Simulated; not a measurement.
A 64-atom cell of P on the As site in zinc-blende GaAs, charge 0, off equilibrium (a step of a relaxation). All values below come from PBE, PAW (plane waves to 420 eV). 2×2×2 shifted k-points, no spin polarisation. The relaxation began from host sites, with small random moves.

```
64
Lattice="11.491 0.000 0.000 0.000 0.000 -11.491 0.000 11.491 0.000" Properties=species:S:1:pos:R:3 pbc="T T T"
Ga    -0.009    -0.002    -0.002
Ga    -0.025     2.925    -2.856
Ga     2.852     2.929    -0.007
Ga     2.878     0.001    -2.880
P      1.428     4.346    -1.483
As     1.439     1.428    -4.307
As     4.309     1.432    -1.444
As     4.310     4.314    -4.301
Ga     0.028     5.788     0.032
Ga     0.006     8.623    -2.868
Ga     2.867     8.625    -0.002
Ga     2.817     5.767    -2.877
As     1.440    10.047    -1.434
As     1.430     7.189    -4.311
As     4.308     7.178    -1.428
As     4.309    10.046    -4.312
Ga    -0.004    -0.001    -5.737
Ga     0.002     2.867    -8.612
Ga     2.869     2.877    -5.753
Ga     2.866     0.005    -8.622
As     1.436     4.304    -7.175
As     1.428     1.435   -10.058
As     4.304     1.441    -7.188
As     4.310     4.315   -10.062
Ga     0.006     5.740    -5.750
Ga    -0.002     8.612    -8.613
Ga     2.879     8.625    -5.748
Ga     2.870     5.747    -8.610
As     1.431    10.061    -7.179
As     1.441     7.189   -10.058
As     4.305     7.179    -7.189
As     4.310    10.063   -10.058
Ga     5.738     0.000    -0.005
Ga     5.743     2.865    -2.869
Ga     8.626     2.868    -0.001
Ga     8.613     0.004    -2.879
As     7.181     4.307    -1.428
As     7.177     1.434    -4.302
As    10.048     1.442    -1.433
As    10.046     4.310    -4.311
Ga     5.745     5.738     0.005
Ga     5.744     8.613    -2.866
Ga     8.615     8.627     0.001
Ga     8.617     5.751    -2.866
As     7.185    10.058    -1.444
As     7.179     7.186    -4.302
As    10.063     7.180    -1.440
As    10.053    10.046    -4.309
Ga     5.739    -0.003    -5.740
Ga     5.745     2.877    -8.627
Ga     8.614     2.875    -5.738
Ga     8.614    -0.008    -8.620
As     7.181     4.318    -7.180
As     7.173     1.436   -10.054
As    10.062     1.441    -7.180
As    10.060     4.307   -10.047
Ga     5.748     5.747    -5.754
Ga     5.752     8.620    -8.625
Ga     8.613     8.626    -5.747
Ga     8.624     5.751    -8.614
As     7.181    10.046    -7.179
As     7.189     7.180   -10.050
As    10.061     7.178    -7.177
As    10.057    10.060   -10.048
```

Task: Which atoms (counted from 1) feel the largest forces, and how much energy is released by the end of this relaxation?

Result: 
```csv
atom,Fx,Fy,Fz,size (eV/Å)
Ga9,0.01,-0.62,-0.57,0.84
Ga3,-0.27,-0.03,-0.45,0.53
Ga2,0.48,-0.10,0.14,0.51
P5,-0.10,-0.06,0.47,0.49
Ga12,0.21,-0.36,0.24,0.48
```
Relaxation lowers the energy by 0.13 eV.
